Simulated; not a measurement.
A relaxation of cell and atoms of CdGeO3 (R-3, 10 atoms in the cell) with the program.

Method of the run: revPBE, default PAW files made with PBE (plane waves).

```
CdGeO3
1.0
    2.59721     1.49950     5.08564
   -2.59721     1.49950     5.08564
    0.00000    -2.99899     5.08564
Cd Ge O
2 2 6
Direct
  0.63257   0.63257   0.63257
  0.36743   0.36743   0.36743
  0.84046   0.84046   0.84046
  0.15954   0.15954   0.15954
  0.03495   0.43968   0.81225
  0.96505   0.56032   0.18775
  0.81225   0.03495   0.43968
  0.18775   0.96505   0.56032
  0.43968   0.81225   0.03495
  0.56032   0.18775   0.96505
```

Reference input (self-consistent single point, DFT, revPBE, plane waves, default PAW files made with PBE): basis.ecutwfc = 30.9 Ry; kpoints.mp_grid.grid = 4 4 4; hamiltonian.xc = revpbe; hamiltonian.pseudopotentials = {kind: paw} (the program's default PAW files); scf.occupations.method = fixed. This run's input differs from it in these lines:

```diff
@@ -25,2 +25,4 @@
   occupations: { method: fixed }
+relax:
+  cell: {}
 output:
```

Output, abridged:

```
   [... SCF lines of the steps left out ...]
relax step   1: F+E_penalty+E_count = -28530.06428599 eV  Δ(F+E_penalty+E_count) = +0.000e0 eV  max|allowed force component| = 5.788e-2 eV/Å  Δτ_max = 0.0000 Å  P = +2.312 GPa  Ω = 118.836 Å³  (7 SCF iters, dr2 threshold 1.00e-7 eV, accepted)
relax step   2: F+E_penalty+E_count = -28530.07036334 eV  Δ(F+E_penalty+E_count) = -6.077e-3 eV  max|allowed force component| = 8.382e-2 eV/Å  Δτ_max = 0.0085 Å  P = +0.341 GPa  Ω = 120.560 Å³  energy of the carried Pulay correction = -6.091e-3 eV  [...]
   [... lines left out ...]
relax step   8: F+E_penalty+E_count = -28530.07895181 eV  Δ(F+E_penalty+E_count) = +3.051e-4 eV  max|allowed force component| = 5.062e-4 eV/Å  Δτ_max = 0.0004 Å  P = -0.000 GPa  Ω = 120.787 Å³  energy of the carried Pulay correction = -3.430e-4 eV  [...]
relax step   9: F+E_penalty+E_count = -28530.07938830 eV  Δ(F+E_penalty+E_count) = -4.365e-4 eV  max|allowed force component| = 5.987e-4 eV/Å  Δτ_max = 0.0000 Å  P = +0.003 GPa  Ω = 120.787 Å³  stress off target by 7.67e-3 GPa  SCF on the basis [...]
basis re-selected at this cell: Δ(F+E_penalty+E_count) = -4.365e-4 eV, ΔP = +0.003 GPa vs the last step
the relaxation is at rest under the 6 symmetry operations that the run kept from its start: a minimum is not shown …
Stability not checked: this state was not tested for a lower state beside it, because too few of the mixer's solves of this state at the end of the SCF gave a …
Free energy (F): -28530.079388 eV
Internal energy: -28530.079388 eV  (E = F + TS)
   [... lines left out ...]
Fermi energy:    8.985043 eV
  cell:  # Å, volume = 120.7866 Å³
   [... lines left out ...]
    - { symbol: O, position: [0.8122737837378639, 0.03584079261976614, 0.43955717930509997] }
    - { symbol: O, position: [0.18772621626213631, 0.9641592073802341, 0.5604428206949001] }
    - { symbol: O, position: [0.4395571793051, 0.812273783737864, 0.035840792619765915] }
    - { symbol: O, position: [0.5604428206949001, 0.18772621626213615, 0.9641592073802342] }
```

The run converged. 

Summary of the result:
| Quantity | Value |
|---|---|
| Free energy E − TS (on the zero of these files) | -28530.0794 eV |
| Top of the valence band (on the code's own zero) | 8.99 eV |
| Gap on the k-point mesh | 1.37 eV |
| Pressure | 0.00 GPa |
| Final cell | a = 5.9434 Å, b = 5.9434 Å, c = 5.9434 Å, α = 52.07°, β = 52.07°, γ = 52.07° |
| Final volume per atom | 12.08 Å³ |
| Relaxation steps | 9 |

The starting cell comes from a database of computed structures (which also holds hypothetical and non-ambient phases and stackings), without a prior relaxation at this level. The relaxation keeps the symmetry of its start, so its end need not be a minimum. The program's pressure includes its estimate of the finite-basis (Pulay) stress. Without the estimate this run gives -0.56 GPa.

Keys are those of the program.
